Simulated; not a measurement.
```yaml
crystal:
  lattice:
    - [5.57803, -0.27977, 0.00000]
    - [-0.27977, 5.57803, 0.00000]
    - [0.00000, 0.00000, 5.63303]
  atoms:
    - { symbol: Cs, position: [0.00000, 0.00000, 0.00000] }
    - { symbol: Pb, position: [0.50000, 0.50000, 0.50000] }
    - { symbol: Cl, position: [0.00000, 0.50000, 0.50000] }
    - { symbol: Cl, position: [0.50000, 0.00000, 0.50000] }
    - { symbol: Cl, position: [0.50000, 0.50000, 0.00000] }
```

The numbers are results of PBEsol with spin-orbit coupling, rigid bands (plane waves, PAW), not measurements. Condition of this run: uniaxial stress along [110] of 1 GPa (compression positive) (the target of the relaxation). Cell: cell and atoms relaxed with PBEsol, then loaded as said. The structure is the perovskite without octahedral tilts, as in the high-temperature cubic phase, here distorted by the load.

Q: What conductivity effective mass do dilute holes have at 300 K?

A: 0.136 (x), 0.136 (y), 0.145 (z) mₑ. The equal values along x and y don't mean that the plane is isotropic: the load makes holes heavier along [110] than along the in-plane direction perpendicular to it.

Q: What conductivity effective mass do dilute electrons have at 300 K?

A: 0.158 mₑ.

Q: And the band gap?

A: 0.56 eV at this level; semilocal functionals usually fall short of the measured gap.

Rigid bands, one relaxation time for all states, no polarons.
